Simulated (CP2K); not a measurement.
Worked example: self-consistent single point of MoSeS (Amm2, 6 atoms in the cell) in CP2K.

Level of theory: PBEsol, GPW, DZVP-MOLOPT-PBE-GTH basis, GTH-PBE potentials (POTENTIAL_UZH) in CP2K.

The change in words: lattice scaled by 0.98. Reference geometry:
```
CELL_PARAMETERS angstrom
     19.39874     0.00000     0.00000
      0.00000     3.24922     0.00000
      0.00000     1.62486     2.81376
ATOMIC_POSITIONS crystal
  Mo 0.00000 0.55593 0.55593
  Mo 0.50000 0.33295 0.33295
  Se 0.58657 0.66625 0.66625
  Se 0.41343 0.66625 0.66625
  S  0.07890 0.22260 0.22260
  S  0.92110 0.22260 0.22260
```

Reference input (self-consistent single point, DFT PBEsol, GPW, DZVP-MOLOPT-PBE-GTH basis, GTH-PBE potentials (POTENTIAL_UZH)): CUTOFF = 500 Ry; REL_CUTOFF = 60 Ry; KPOINTS/SCHEME = MONKHORST-PACK 1 7 7; XC_FUNCTIONAL = PBE:PBESOL; Mo/BASIS_SET = DZVP-MOLOPT-PBE-GTH-q14; Mo/POTENTIAL = GTH-PBE-q14; Se/BASIS_SET = DZVP-MOLOPT-PBE-GTH-q6; Se/POTENTIAL = GTH-PBE-q6; S/BASIS_SET = DZVP-MOLOPT-PBE-GTH-q6; S/POTENTIAL = GTH-PBE-q6; METHOD = GPW; EPS_DEFAULT = 1e-11. This run's input differs from it in these lines:

```diff
@@ -62,5 +62,5 @@
     &CELL
-      A 19.39874000 0.00000000 0.00000000
-      B 0.00000000 3.24922100 0.00000000
-      C 0.00000000 1.62486100 2.81376300
+      A 19.01076500 0.00000000 0.00000000
+      B 0.00000000 3.18423600 0.00000000
+      C 0.00000000 1.59236400 2.75748700
       PERIODIC XYZ
```

The program printed (abridged):

```
 SCF WAVEFUNCTION OPTIMIZATION

  Step     Update method      Time    Convergence         Total energy    Change
     1 NoMix/Diag. 0.20E+00      -     1.08998045      -175.6185715046 -1.76E+02
     2 Broy./Diag. 0.20E+00      -     0.17135306      -179.3580668621 -3.74E+00
     3 Broy./Diag. 0.20E+00      -     0.29227143      -177.2191875233  2.14E+00
     4 Broy./Diag. 0.20E+00      -     0.08965163      -174.8512113042  2.37E+00
     5 Broy./Diag. 0.20E+00      -     0.06681077      -175.2201624245 -3.69E-01
     6 Broy./Diag. 0.20E+00      -     0.02423697      -174.6316930424  5.88E-01
   [... 23 lines left out ...]
    30 Broy./Diag. 0.20E+00      -     0.00000014      -174.8180177940  1.62E-06
    31 Broy./Diag. 0.20E+00      -     0.00000010      -174.8180180956 -3.02E-07
    32 Broy./Diag. 0.20E+00      -     0.00000017      -174.8180177621  3.34E-07
    33 Broy./Diag. 0.20E+00      -     0.00000005      -174.8180169623  8.00E-07
  *** SCF run converged in    33 steps ***

  Overlap energy of the core charge distribution:               0.00000000035908
  Self energy of the core charge distribution:               -343.70266537866416
  Core Hamiltonian energy:                                     78.28989082128477
  Hartree energy:                                             114.94953985993520
  Exchange-correlation energy:                                -24.35478226519070

  Total energy:                                              -174.81801696227581

 ENERGY| Total FORCE_EVAL ( QS ) energy [hartree]           -174.818016579792101

 FORCES| Atomic forces [hartree/bohr]
 FORCES|   Atom     x               y               z               |f|
 FORCES|      1  7.57734288E-09 -9.08930254E-06 -5.27122109E-06   1.05071999E-05
   [... lines left out ...]

 STRESS| Analytical stress tensor [bar]
 STRESS|                        x                   y                   z
 STRESS|      x        8.08735599011E+04  -7.64536766777E-06  -1.15196887751E-02
 STRESS|      y       -7.64536766777E-06   5.18148994893E+04  -3.74154405445E+01
 STRESS|      z       -1.15196887751E-02  -3.74154405445E+01   5.18581901277E+04
 STRESS| 1/3 Trace                                             6.15155498394E+04
```

The run converged in 33 iterations. Against the reference run the free energy rises by 31.5 meV/atom, the pressure goes from -0.01 to 6.15 GPa, the largest force goes from 0.295 to 1.406 eV/Å and the gap on the mesh goes from 1.108 to 1.290 eV. The mesh misses the K point, where such layers have band edges, so the true gaps can be smaller.

The starting cell comes from a database of computed structures (which also holds hypothetical and non-ambient phases and stackings), without a prior relaxation at this level. It alternates MoS2 and MoSe2 layers, set much further apart than in the bulk crystals, so the pressure is an average over a cell that is largely empty space. For this run, on top of that: lattice scaled by 0.98. Values carry the incompleteness of an atom-centred basis. The potentials were made for another functional than the one used. With a pressure of about 6 GPa the cell is away from its equilibrium volume at this level. Forces in this geometry exceed 1 eV/Å.

Cost on one core of a shared machine: roughly 50 s.
